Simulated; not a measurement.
**A self-consistent single point of WSi2 (I4mm, 3 atoms in the cell) with the unnamed code**

Computed with PBE (plane waves, PAW; the unnamed code).

This input was run:

Unnamed-code input:
```yaml
# WSi2
crystal:
  lattice:
    - [-1.60018500, 1.60018500, 3.90325500]
    - [1.60018500, -1.60018500, 3.90325500]
    - [1.60018500, 1.60018500, -3.90325500]
  atoms:
    - { symbol: Si, position: [0.67140500, 0.67140500, 0.00000000] }
    - { symbol: Si, position: [0.33500000, 0.33500000, 0.00000000] }
    - { symbol: W, position: [0.00000000, 0.00000000, 0.00000000] }
basis:
  ecutwfc: 30.9 Ry
kpoints:
  mp_grid:
    grid: [14, 14, 14]
hamiltonian:
  xc: pbe
  pseudopotentials:
    kind: paw
scf:
  occupations:
    method: gaussian
    width: 0.0073 Ry
output:
  forces: true
  eigenvalues: true
  stress: true
```

Output (repeated stretches shortened):

```
Pseudopotentials: kind: paw
Pseudopotential: Si, paw, valence charge 4
Pseudopotential: W, paw, valence charge 14
Crystal: 3 atoms, lattice volume = 39.979 Å³
Basis set: ecut = 420.4159175005146 eV, 769 PW (Γ), exchange–correlation on 64×64×64 points (8 copies of the dense FFT grid, shifted against one another)
Bands: 15, of which v1, the nominal top of the filled ones, is band 11 counted from 1 (10 counted from 0)
Symmetry: 8 space group operations
Space group: I4mm (ITA 107), of the structure as read, at distance tolerance 3.4e-5 Å
k-points: 244 of 2744 (time reversal used)
Initial density: superposition of atomic densities (neutral atoms: chi_scale 0, normalization atom), corrected by the library's trained network
Initial wavefunctions: pseudopotential atomic-orbital guess
Eigensolver: davidson
Functional: x = pbe(κ = 0.804, μ = 0.2195149727645171), c = pbe(β = 0.06672455060314922)
SCF iter   1: F=—  HF=-11657.430255 eV  |F-HF|=—  |Δ(HF+E_count)|=         —  Δρ=3.47e-3  dr2=2.45e-3  ethr=1.77e-3  ⟨swp⟩=5.0  Hψ=21170  notcnv=0
all-band conjugate gradients solve this SCF's bands
preconditioner: auto → Kerker (q_TF=auto, 2.470 Å⁻¹)
SCF iter   2: F=—  HF=-11657.430455 eV  |F-HF|=—  |Δ(HF+E_count)|=   2.00e-4  Δρ=2.00e-3  dr2=9.85e-4  ethr=1.11e-5  ⟨swp⟩=1.0  Hψ=5615  notcnv=0
SCF iter   3: F=—  HF=-11657.430478 eV  |F-HF|=—  |Δ(HF+E_count)|=   2.29e-5  Δρ=2.02e-4  dr2=1.77e-5  ethr=4.48e-6  ⟨swp⟩=2.1  Hψ=5003  notcnv=0
SCF iter   4: F=—  HF=-11657.430478 eV  |F-HF|=—  |Δ(HF+E_count)|=   4.75e-8  Δρ=7.97e-5  dr2=1.68e-6  ethr=8.06e-8  ⟨swp⟩=2.1  Hψ=5175  notcnv=0
SCF iter   5: F=—  HF=-11657.430478 eV  |F-HF|=—  |Δ(HF+E_count)|=   2.87e-8  Δρ=1.43e-5  dr2=1.10e-7  ethr=7.66e-9  ⟨swp⟩=2.5  Hψ=5255  notcnv=0
SCF iter   6: F=-11657.430478 eV  HF=-11657.430478 eV  |F-HF|=2.44e-9  |Δ(HF+E_count)|=   1.51e-8  Δρ=2.82e-6  dr2=4.25e-9  ethr=4.55e-10  ⟨swp⟩=4.3  Hψ=12182  notcnv=0
SCF 1 converged in 6 iterations: F = -11657.430478 eV  dr2 = 4.25e-9
SCF converged after 6 iterations
Free energy (F): -11657.430478 eV
Harris-Foulkes:  -11657.430478 eV  (|F-HF|=2.44e-9)
Internal energy: -11657.428711 eV  (E = F + TS)
E sigma→0 (E₀):  -11657.429594 eV
Entropy (-TS):   -0.001767 eV (-0.589 meV/atom)
Fermi energy:    16.978237 eV
--- Per-component energies (eV) ---
  E_band       = -75.748691
  E_kinetic    = 542.628374
  E_local      = -935.871001  (includes V_loc(G=0)·N_el)
  E_nonlocal   = 50.830912
  E_hartree    = 368.330959
  E_xc         = -382.463886
  E_vxc        = -339.298110  (∫ρ·V_xc dr)
  E_paw        = -9588.446777  (= ΣΔE_a)
  E_vpaw       = -130.702435  (= ΣTr[D̂ρ^β])
  E_aug_tail   = -0.000061  (compensation charges beyond the density's cutoff)
  E_ewald      = -1712.437232
  E_smearing   = -0.001767  (= −TS)
  E_closure    = 0.000000  (closes the sum)
  Σ components = -11657.430478   (vs F -11657.430478, Δ=0.00e0)
--- Forces (eV/Å), atoms counted from 1 ---
  atom   1  Si     0.00000000    -0.00000000    -0.58588345
  atom   2  Si    -0.00000000     0.00000000     0.18816902
  atom   3  W     -0.00000000     0.00000000     0.39771254
  max |Σ_I F_I| component: 1.89e-6 eV/Å
--- Stress (GPa, compression-positive) ---
        5.494648      -0.000000       0.000000
       -0.000000       5.494648       0.000000
        0.000000      -0.000000       6.004015
  P = ⅓ Tr σ = 5.6644 GPa (56.644 kbar)
  The stress holds the Pulay correction. Without it, at fixed plane waves, as pw.x and ABINIT print it: P = 5.6154 GPa
--- Band table (eV; the first three rows and the last of 244) ---
  k-point 0: bands = ["-56.7894", "-21.1184", "-21.0596", "-21.0596", "2.7707", "10.1131", "13.2283", "13.6574", "14.0326", "14.0326", "17.6656", "19.6921", "19.7573", "20.2458", "20.2458"]
  k-point 1: bands = ["-56.7886", "-21.1163", "-21.0707", "-21.0693", "2.9370", "10.2664", "12.6957", "13.5995", "13.7049", "14.5731", "16.8819", "19.5000", "20.2584", "20.3670", "20.3770"]
  k-point 2: bands = ["-56.7864", "-21.1103", "-21.1008", "-21.0964", "3.4238", "10.6781", "12.0462", "12.6923", "13.8344", "15.0855", "15.3806", "19.4228", "20.6354", "20.6730", "21.0381"]
  k-point 243: bands = ["-56.7892", "-21.1370", "-21.0610", "-21.0610", "4.9749", "6.0203", "13.1119", "14.2338", "16.0542", "16.0542", "16.4834", "16.4834", "17.8532", "21.4289", "22.0811"]
```

The run converged in 6 iterations.

The starting cell has typed, rounded lattice constants, without a prior relaxation at this level. Its lattice was rescaled by up to half a per cent. One atom was moved a little off its site on purpose. Spin-orbit coupling is off. Spin polarisation is off. With a pressure of about 6 GPa the cell is away from its equilibrium volume at this level. The unnamed code's pressure includes its estimate of the finite-basis (Pulay) stress.
